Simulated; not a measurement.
System: cubic perovskite RbZnF3. Method: rVV10 (plane waves, PAW).

Numerical settings: plane-wave cutoff 520 eV, 8×8×8 k mesh, Fermi–Dirac smearing 0.01 eV, scalar-relativistic PAW data made under PBE.

Results at a series of volumes:

```csv
V (Å³/atom),E − E_lowest (meV/atom),P (GPa)
13.490,14.02,5.54
13.777,5.98,3.48
14.064,1.43,1.64
14.351,0.00,0.00
14.638,1.34,-1.46
14.925,5.15,-2.76
15.212,11.16,-3.92
```

Question: Estimate the bulk modulus from the pressures at 14.064 and 14.638 Å³/atom, and compare it with a fit to all energies.

Answer: B = −V dP/dV. Between V = 14.064 and 14.638 Å³/atom, dP/dV = (-1.46 − (1.64))/(14.638 − 14.064) = -5.40 GPa per Å³/atom; at the midpoint 14.351 Å³/atom this gives B ≈ 77.5 GPa. The third-order Birch–Murnaghan fit gives V0 = 14.350 Å³/atom, B0 = 77.3 GPa, B′ = 4.8, which lies within 1 % of that estimate.

Measured, for comparison: equilibrium volume per atom 14.01 Å³/atom (temperature not stated, no zero-point or thermal correction; as tabulated in Moreira and Dias (2007), arXiv:cond-mat/0703451). Computed (rounded) less measured: equilibrium volume per atom +2.4 %.
